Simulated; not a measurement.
# SrCl2: energy against volume

SrCl2 (fluorite, Fm-3m, 29.089 Å³/atom at rest, cube axes along x, y and z) under an equal strain ε along all three axes. PBE in a plane-wave DFT program (PAW, default set), 420 eV, 8×8×8 Γ-centred mesh, Fermi-Dirac smearing 0.05 eV; ions are relaxed within the symmetry of each cell.

Here V stands for volume and E for E less E0.

| volume (Å³/atom) | E less E0 (meV/atom) | pressure (GPa) |
|---|---|---|
| 27.378 | 11.83 | 2.34 |
| 27.799 | 6.54 | 1.69 |
| 28.225 | 2.86 | 1.09 |
| 28.654 | 0.71 | 0.53 |
| 29.089 | 0.00 | 0.00 |
| 29.527 | 0.67 | -0.48 |
| 29.970 | 2.64 | -0.94 |
| 30.417 | 5.85 | -1.36 |
| 30.869 | 10.23 | -1.75 |
| 31.786 | ? | ? |

Problem. Using the third-order Birch-Murnaghan form, a cubic in V^(-2/3), estimate the missing E at V = 31.786 from the other rows, showing the fit.

Solution. With u = V^(-2/3) - 0.1058, the rows have u = 0.0042860, 0.0031717, 0.0020725, 0.0009931, -0.0000742, -0.0011224, -0.0021565, -0.0031744, -0.0041787. Least squares gives E = 0.005 + 96.2·u + 614845·u² + 1490045·u³. Residuals (row less fit): 0.001, -0.003, 0.001, 0.002, -0.001, 0.001, -0.002, 0.002, 0.000; standard error 0.002 (degrees of freedom: 5). Its minimum lies at u = -0.0000783, so V0 = (0.1057217)^(-3/2) = 29.09. There d²E/du² = 1229000, so B0 = (4/9) × 29.09^(-7/3) × 1229000 × 0.160218 = 33.6 GPa (the last factor turns the table's units into GPa). At the withheld row, u = -0.0061426, so E = 0.005 + 96.2 × (-0.0061426) + 614845 × (-0.0061426)² + 1490045 × (-0.0061426)³ = 22.268 meV/atom. The calculation gives 22.27 meV/atom, which the fit meets to the printed digits. The row lies outside the fitted rows, so this is an extrapolation. The fitted rows scatter only by rounding.

Other structures, which can take over under pressure, weren't tried. Rows are the converged runs of the series near zero and its far end; series whose fitted rows scatter by over a few per cent of the range, as at a crossing or softening among them, aren't shown in this form.
